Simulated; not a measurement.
Start of a relaxation of (Pb,Sn)(Se,Te) alloy cell Pb6Sn2Se3Te5 (rock salt start), prepared with a machine-learned potential:

```
CELL_PARAMETERS angstrom
     -6.39669     6.39563     6.39514
      6.39671    -6.39537     6.39491
      6.39669     6.39537    -6.39488
ATOMIC_POSITIONS crystal
  Sn 0.01226 0.23828 0.74963
  Pb 0.01121 0.51092 0.50205
  Pb 0.01153 0.76150 0.27262
  Sn 0.24027 0.99151 0.74980
  Pb 0.01059 0.01119 0.99732
  Pb 0.23068 0.23959 0.49344
  Pb 0.24113 0.49088 0.24819
  Pb 0.48914 0.76144 0.74994
  Pb 0.25072 0.75931 0.98949
  Sn 0.48834 0.98781 0.50134
  Pb 0.48889 0.23903 0.22735
  Pb 0.75963 0.50799 0.74972
  Sn 0.48543 0.48633 0.99836
  Pb 0.77140 0.76311 0.51063
  Pb 0.75930 0.00921 0.25207
  Pb 0.74801 0.23917 0.00710
  Te 0.49985 0.74981 0.25006
  Se 0.49377 0.99990 0.99381
  Te 0.49058 0.24075 0.74990
  Te 0.74805 0.49987 0.24788
  Te 0.49762 0.49997 0.49781
  Te 0.74799 0.75039 0.00227
  Te 0.75196 0.00414 0.74777
  Se 0.99985 0.25023 0.25016
  Te 0.75207 0.24584 0.50186
  Te 0.00216 0.49579 0.99815
  Se 0.00772 0.75739 0.74988
  Te 0.25232 0.99989 0.25226
  Se 0.00609 0.00501 0.51119
  Se 0.24931 0.24859 0.98968
  Te 0.24799 0.49529 0.75254
  Se 0.25409 0.75988 0.50569
```

These are PBE (plane waves to 420 eV, PAW) values and carry that method's errors. Spin–orbit coupling is left out. Its k-point mesh 3×3×3, Fermi–Dirac width 0.01 eV.

Held fixed: nothing of the cell; free forces relaxed under 0.03 eV/Å.

What does it relax into, and how much energy is released?

The energy falls by 0.170 eV, and the end has space group P1.

```
CELL_PARAMETERS angstrom
     -6.41391     6.40660     6.39874
      6.41430    -6.40786     6.40039
      6.41415     6.40811    -6.40000
ATOMIC_POSITIONS crystal
  Sn 0.00773 0.24249 0.74938
  Pb 0.00423 0.50455 0.50025
  Pb 0.00693 0.75643 0.26300
  Sn 0.24560 0.99583 0.74991
  Pb 0.00442 0.00453 0.99894
  Pb 0.23800 0.24414 0.49467
  Pb 0.24396 0.49376 0.24926
  Pb 0.49394 0.75723 0.75039
  Pb 0.25049 0.75697 0.99348
  Sn 0.49050 0.99071 0.50043
  Pb 0.49412 0.24310 0.23677
  Pb 0.75810 0.50764 0.74997
  Sn 0.48952 0.48999 0.99887
  Pb 0.76368 0.75779 0.50683
  Pb 0.75642 0.00633 0.25057
  Pb 0.75004 0.24402 0.00599
  Te 0.49989 0.74987 0.25005
  Se 0.49534 0.00018 0.99542
  Te 0.49719 0.24727 0.75001
  Te 0.74728 0.50001 0.24732
  Te 0.49957 0.49994 0.49965
  Te 0.74733 0.74769 0.00040
  Te 0.75006 0.00289 0.74732
  Se 0.00006 0.25017 0.25005
  Te 0.75037 0.24722 0.50251
  Te 0.00033 0.49724 0.99769
  Se 0.00543 0.75545 0.75005
  Te 0.25295 0.99996 0.25293
  Se 0.00461 0.00369 0.50814
  Se 0.24923 0.24840 0.99248
  Te 0.24989 0.49711 0.75290
  Se 0.25280 0.75739 0.50437
```
